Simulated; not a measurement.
## Amorphous Si10B20O50

Preparation: random packing, a CHGNet melt and quench, and a DFT relaxation. O atoms were pushed apart under 1.9 Å during the dynamics, to hinder bonds among them. The hot cell started wider than the set density and was brought back towards it in steps. It is the lowest in DFT energy of 2 quenches. It is a model cell: composition and starting density were chosen by hand, and all elements were melted together. No dispersion term was used.

Methods: PBE, scalar-relativistic without spin-orbit coupling; r2SCAN, scalar-relativistic without spin-orbit coupling; HSE06, scalar-relativistic without spin-orbit coupling. Geometry, pressure, stress and energy are those of the PBE run. Its sampling: a 2×2×2 Γ-centred mesh; Fermi-Dirac width 0.02 eV; no spin polarisation. Other functionals are single points at the zone centre (r2SCAN at 500 eV; exact exchange cut at the cell's faces), free to take moments where seeds were set. At PBE the levels at the filled edge of the gap are localised (band-tail or defect states).

The number of atoms in the cell is 80 and the density (volume relaxed, without dispersion) is 1.76 g/cm³. The volume per atom is 15.25 Å³ and the pressure on a 2×2×2 Γ-centred mesh comes out as 0.01 GPa. The largest force and stress component on that mesh (the relaxation ran on the zone centre alone) is 0.01 eV/Å and 0.0 GPa and the energy relative to B2O3 (P3_121) + alpha cristobalite (lowest mix at this level among the phases computed, not always the ambient ones) is 0.038 eV/atom. The level gap on a 2×2×2 Γ-centred mesh (PBE) is 5.50 eV and the level gap at the zone centre (PBE) comes out as 5.54 eV. The level gap at the zone centre (r2SCAN) comes out as 6.18 eV. The level gap at the zone centre (HSE06) comes out as 7.28 eV.

Neighbours within Si-Si 2.60 Å, Si-B 2.28 Å, Si-O 1.88 Å, B-B 1.97 Å, B-O 1.62 Å, O-O 1.58 Å count as bonded. Two cations that share two anions don't count as bonded, nor two that share one unless they lie closer than Si-Si 2.38 Å, Si-B 2.09 Å, B-B 1.80 Å.

The mean coordination of Si by anions is 4.00 (10 with 4) and the mean coordination of B by anions is 3.00 (20 with 3). The mean coordination of O comes out as 2.00 (50 with 2). The mean B-O bond comes out as 1.372 Å (spread 0.009 Å, 60 counted). The mean Si-O bond is 1.631 Å (spread 0.011 Å, 40 counted).

Its density started from a set value of 2.05 g/cm³. Cooling (nominally 240 K/ps over its main leg) ran many orders faster than in experiment, which tends to leave more defects and strain. One small periodic cell is one sample of the glass; other quenches scatter about these values. Volume and shape were free in the relaxation.
